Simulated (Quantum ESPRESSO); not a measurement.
## Converging the plane-wave cutoff: Lu (P-3m1, 2 atoms in the cell)

```xyz
2
Lattice="3.4825 0.0000 0.0000 -1.7412 3.0159 0.0000 0.0000 0.0000 5.5222" Properties=species:S:1:pos:R:3 pbc="T T T"
Lu     0.0000     2.0106     1.4306
Lu     1.7413     1.0053     4.1417
```

Method: PBE, PSlibrary PAW (PBE) pseudopotentials (plane waves; Quantum ESPRESSO).

Base settings: ecutwfc = 50 Ry; ecutrho = 400 Ry; occupations = smearing; smearing = gauss; degauss = 0.0073499 Ry; potentials = {Lu: Lu.pbe-spdn-kjpaw_psl.1.0.0.UPF}; K_POINTS = automatic 4 4 2 0 0 0; conv_thr = 1e-10 Ry; mixing_beta = 0.4.

Moved along: ecutrho.

The mesh stays at the base's, so the ladder's end is converged at best in this setting alone.

Only quantities that move along the ladder and can be compared are tabulated.

The count of work is k-points × plane waves × bands × iterations; it is no time. 

The starting cell has typed, rounded lattice constants, without a prior relaxation at this level. Its lattice was rescaled by up to half a per cent. One atom was moved a little off its site on purpose. Without a gap this mesh is coarse (it stands for a supercell whose shortest vector is 11 Å).

Steps (ecutwfc): 17.5 Ry; 20 Ry; 22 Ry; 25 Ry; 28 Ry; 35 Ry; 45 Ry; 50 Ry; 60 Ry; 120 Ry.

Problem. What is the coarsest ecutwfc that holds the pressure within 1 GPa of the last step, with all finer ones?

Solution. 45 Ry, at 0.23 of the last step's count of work; the step before is off by 1.3 GPa.

Problem. What is the coarsest ecutwfc that holds the free energy within 5 meV/atom?

Solution. Not settled: the last two steps still differ by 10 meV/atom, over half the tolerance, so the ladder does not show it.

Problem. What is the coarsest ecutwfc that holds the forces within 0.01 eV/Å of the last step, with all finer ones?

Solution. 20 Ry, at 0.068 of the last step's count of work; the step before is off by 0.021 eV/Å.

| ecutwfc | free energy less the last step's (meV/atom) | pressure (GPa) | largest difference of a force vector from the last step's (eV/Å) | count of work / last |
|---|---|---|---|---|
| 17.5 Ry | 4424.97 | -73.27 | 0.021 | 0.062 |
| 20 Ry | 2370.90 | -43.96 | 0.009 | 0.068 |
| 22 Ry | 1421.01 | -28.56 | 0.001 | 0.079 |
| 25 Ry | 648.09 | -14.33 | 0.001 | 0.096 |
| 28 Ry | 286.60 | -6.54 | 0.001 | 0.12 |
| 35 Ry | 46.28 | 0.14 | 0.000 | 0.17 |
| 45 Ry | 19.99 | 1.45 | 0.000 | 0.23 |
| 50 Ry | 18.71 | 1.37 | 0.000 | 0.27 |
| 60 Ry | 10.47 | 1.26 | 0.000 | 0.35 |
| 120 Ry | 0.00 | 1.45 | 0.000 | 1.0 |

At the lowest cutoff the pressure lies 74.7 GPa under the last step's, the usual sign of Pulay stress in an incomplete plane-wave basis.
